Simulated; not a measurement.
Structure of amorphous Ta₁₈Si₇N₂₅ (periodic cell):

```yaml
crystal:
  lattice:
    - [8.47549, 0.00000, 0.00000]
    - [0.00000, 8.47549, 0.00000]
    - [0.00000, 0.00000, 8.47549]
  atoms:
    - { symbol: Ta, position: [0.74755, 0.83883, 0.00245] }
    - { symbol: Ta, position: [0.54286, 0.54528, 0.64282] }
    - { symbol: Ta, position: [0.65874, 0.86428, 0.67388] }
    - { symbol: Ta, position: [0.87796, 0.17708, 0.96538] }
    - { symbol: Ta, position: [0.13622, 0.13469, 0.35849] }
    - { symbol: Ta, position: [0.22649, 0.11081, 0.84823] }
    - { symbol: Ta, position: [0.43328, 0.68929, 0.96627] }
    - { symbol: Ta, position: [0.99835, 0.48493, 0.16762] }
    - { symbol: Ta, position: [0.43277, 0.11244, 0.53616] }
    - { symbol: Ta, position: [0.54791, 0.10994, 0.14305] }
    - { symbol: Ta, position: [0.98182, 0.02547, 0.64844] }
    - { symbol: Ta, position: [0.69807, 0.35520, 0.40832] }
    - { symbol: Ta, position: [0.00847, 0.70489, 0.47127] }
    - { symbol: Ta, position: [0.23804, 0.41451, 0.57281] }
    - { symbol: Ta, position: [0.08100, 0.60630, 0.85446] }
    - { symbol: Ta, position: [0.28414, 0.82675, 0.67739] }
    - { symbol: Ta, position: [0.36635, 0.50497, 0.28763] }
    - { symbol: Ta, position: [0.65015, 0.70134, 0.35580] }
    - { symbol: Si, position: [0.89325, 0.36339, 0.73511] }
    - { symbol: Si, position: [0.53094, 0.09141, 0.84391] }
    - { symbol: Si, position: [0.74493, 0.03502, 0.39504] }
    - { symbol: Si, position: [0.32594, 0.84380, 0.34542] }
    - { symbol: Si, position: [0.33947, 0.37650, 0.96023] }
    - { symbol: Si, position: [0.61716, 0.44435, 0.09520] }
    - { symbol: Si, position: [0.09938, 0.88410, 0.08562] }
    - { symbol: N, position: [0.82772, 0.97952, 0.82734] }
    - { symbol: N, position: [0.31547, 0.58458, 0.75546] }
    - { symbol: N, position: [0.47756, 0.85738, 0.50755] }
    - { symbol: N, position: [0.04084, 0.78971, 0.69855] }
    - { symbol: N, position: [0.96171, 0.73068, 0.04317] }
    - { symbol: N, position: [0.74925, 0.28608, 0.16043] }
    - { symbol: N, position: [0.25065, 0.86137, 0.94056] }
    - { symbol: N, position: [0.36362, 0.05313, 0.29486] }
    - { symbol: N, position: [0.81828, 0.86089, 0.49221] }
    - { symbol: N, position: [0.14889, 0.37194, 0.32672] }
    - { symbol: N, position: [0.02054, 0.49346, 0.64033] }
    - { symbol: N, position: [0.07362, 0.08980, 0.06472] }
    - { symbol: N, position: [0.70170, 0.93056, 0.22294] }
    - { symbol: N, position: [0.24713, 0.66591, 0.46344] }
    - { symbol: N, position: [0.64047, 0.69365, 0.83368] }
    - { symbol: N, position: [0.12144, 0.87084, 0.28881] }
    - { symbol: N, position: [0.90294, 0.15573, 0.43603] }
    - { symbol: N, position: [0.71975, 0.39856, 0.64567] }
    - { symbol: N, position: [0.46401, 0.35579, 0.47460] }
    - { symbol: N, position: [0.43940, 0.32482, 0.14162] }
    - { symbol: N, position: [0.43928, 0.73104, 0.21547] }
    - { symbol: N, position: [0.92449, 0.43166, 0.93542] }
    - { symbol: N, position: [0.22298, 0.53436, 0.05497] }
    - { symbol: N, position: [0.18198, 0.18256, 0.60643] }
    - { symbol: N, position: [0.85442, 0.55343, 0.35175] }
```

The numbers are results of PBE, scalar-relativistic without spin-orbit coupling (plane waves to 420 eV, PAW), not measurements. Neutral PBE cell, which sets pressure and energy: sampling: a 2×2×2 Γ-centred mesh; Fermi-Dirac width 0.1 eV; no spin polarisation, though the count of electrons is odd. The usual formal charges leave 43 electrons over, so the level spacing at the Fermi energy parts defect or band states and needn't be the band gap.

A CHGNet melt-quench gave the starting glass, which DFT then relaxed. N atoms were pushed apart under 1.9 Å during the dynamics, to hinder bonds among them. The hot cell started wider than the set density and was brought back towards it in steps. It is the lowest in DFT energy of 2 quenches. It is a model cell: composition and starting density were chosen by hand, and all elements were melted together. No dispersion term was used. Its density started from a set value of 12.14 and ended at 10.37 g/cm³. The quench (nominally 450 K/ps over its main leg) was far faster than any real one, so the model tends to hold more defects than a real film. One small periodic cell is one sample of the glass; other quenches scatter about these values. The volume was free in the relaxation, at fixed shape. The relaxation ran on one k-point at (1/4, 1/4, 1/4), so the pressure on the 2×2×2 mesh is mainly a leftover of the change of mesh, not a property of the glass.

Question: Give the pressure, the energy against reference phases and the spacing of the highest filled and lowest empty levels.

Answer: 
- Pressure on a 2×2×2 Γ-centred mesh = 2.3 kbar
- Largest force and stress component on that mesh (the relaxation ran on one k-point at (1/4, 1/4, 1/4)) = 0.42 eV/Å and 2.9 GPa
- Energy relative to epsilon TaN + beta Si3N4 + silicon (lowest mix at this level among the phases computed, not always the ambient ones) = 0.495 eV/atom
- Level spacing at the Fermi energy on a 2×2×2 Γ-centred mesh (PBE) = within the smearing (under twice its width)

Neighbours within Ta-Ta 3.12 Å, Ta-Si 2.78 Å, Ta-N 2.80 Å, Si-Si 2.60 Å, Si-N 2.10 Å, N-N 1.70 Å count as bonded. Two cations that share two anions don't count as bonded, nor two that share one unless they lie closer than Ta-Ta 3.04 Å, Ta-Si 2.71 Å, Si-Si 2.38 Å.
